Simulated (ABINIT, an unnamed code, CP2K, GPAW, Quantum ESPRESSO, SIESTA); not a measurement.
## CaTiS2 (P-3m1, 4 atoms in the cell) computed with different codes at matched settings

Self-consistent single point.

```xyz
4
Lattice="3.6451 0.0000 0.0000 -1.8226 3.1568 0.0000 0.0000 0.0000 6.5415" Properties=species:S:1:pos:R:3 pbc="T T T"
Ca     0.0000     0.0000     3.2708
Ti     0.0000     0.0000     0.0000
S      0.0000     2.1045     5.1046
S      1.8226     1.0523     1.4369
```

All programs got the same cell, k-point mesh and kind of occupations (in the unnamed code's words: kpoints.mp_grid.grid = 7 7 4; scf.occupations.method = fermi_dirac; scf.occupations.width = 0.1 eV); potentials, basis and cutoffs are each program's usual ones.

```csv
code,model,pressure (GPa),largest force (eV/Å),k-points,cutoff
SIESTA,"GGA PBEsol, numerical atomic orbitals TZP, PseudoDojo PBEsol standard norm-conserving potentials (rewritten from UPF to PSML)",2.19,0.541,102,grid 300 Ry
CP2K,"PBEsol, GPW, DZVP-MOLOPT-SR-GTH basis, GTH-PBE potentials (GTH_POTENTIALS)",-2.98,0.213,99,grid 600 Ry
Quantum ESPRESSO,"PBEsol, SSSP 1.1.2 efficiency (PBE) pseudopotentials",-3.48,0.082,28,50 Ry
ABINIT,"PBEsol, PAW (JTH v2.0 PBE PAW, files made for PBE)",-3.44,0.066,28,30 Ha
GPAW,"PBEsol, GPAW PAW datasets PBEsol (made by gpaw-setup)",-3.09,0.080,28,850 eV
unnamed code,"PBEsol, PAW files made with PBE",-3.53,0.076,28,420 eV
```

The spread over the programs that give each value: pressure within 5.72 GPa; largest force within 0.475 eV/Å.

The starting cell comes from a database of computed structures (which also holds hypothetical and non-ambient phases and stackings), without a prior relaxation at this level. On the unnamed code's run: Spin polarisation is off, so a magnetic state, if there is one, cannot be reached. In the base run, with a pressure of about -4 GPa the cell is away from its equilibrium volume at this level.

**Question.** Why do the programs differ, and what cannot be compared?

**Answer.** Differences of this kind can come from the potentials, where these differ, and from what each basis and cutoff leave unconverged. The zero of total energies and Fermi levels follows the potentials and each program's conventions, so they are not compared here. SIESTA and CP2K use small atom-centred bases, whose incompleteness enters pressures, forces and empty levels differently from a plane-wave cutoff. The unnamed code's pressure is given at a fixed set of plane waves, as the other plane-wave codes print theirs. The programs reduce the same mesh by symmetry to different extents, which changes the work and not the result. In the pressure, SIESTA (by 5.65) lies more than 1 GPa from the median of the plane-wave programs. In the force vectors, SIESTA (by 0.463) and CP2K (by 0.136) lie more than 0.08 eV/Å from the median of the plane-wave programs.

Left out of this page: Elk and FLEUR (not drawn, or without a comparable value).

The unnamed code is a program for electronic structure.

Keys are those of the unnamed code.
